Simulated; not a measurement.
Functionals compared on H on the unreconstructed (101) (indexed on the two-atom tetragonal cell) surface of TiAl (top plane Al + Ti), one in a 2x1 cell, started at the site 'hollow Al-Ti-Ti over Al at depth 4.7 Å', in the program (plane waves, PAW). The structure was relaxed with PBE; the other rows are single points on it, each with its references at the same level. Adsorption energies are per H atom, against the clean slab and half an H2 molecule (negative: bound). Cutoff 420 eV (500 eV for r2SCAN).

Model: 17-atom slab, 7.1 Å thick at the start under the adsorbate (thin: gaps and levels are the slab's own), 5x6x1 mesh, Fermi-Dirac 0.1 eV, dipole correction, 8 atoms held, the rest relaxed; start symmetry kept, larger cells not searched; no spin, no spin-orbit, no U, no dispersion correction.

```
functional  adsorption energy (eV)  work function of the top face (eV)  change of the work function (eV)  rough cost of the single point
----------  ----------------------  ----------------------------------  --------------------------------  ------------------------------
PBE                          -0.91                                4.32                              0.02                               –
RPBE                         -0.79                                4.20                              0.01         roughly 50 core-seconds
r2SCAN                  (withheld)                          (withheld)                        (withheld)  around 80 core-seconds (rough)
```

Task: Complete the blanks.

Result: 
- r2SCAN, adsorption energy (eV): -1.02
- r2SCAN, work function of the top face (eV): 4.35
- r2SCAN, change of the work function (eV): -0.02

The program is an electronic-structure code.
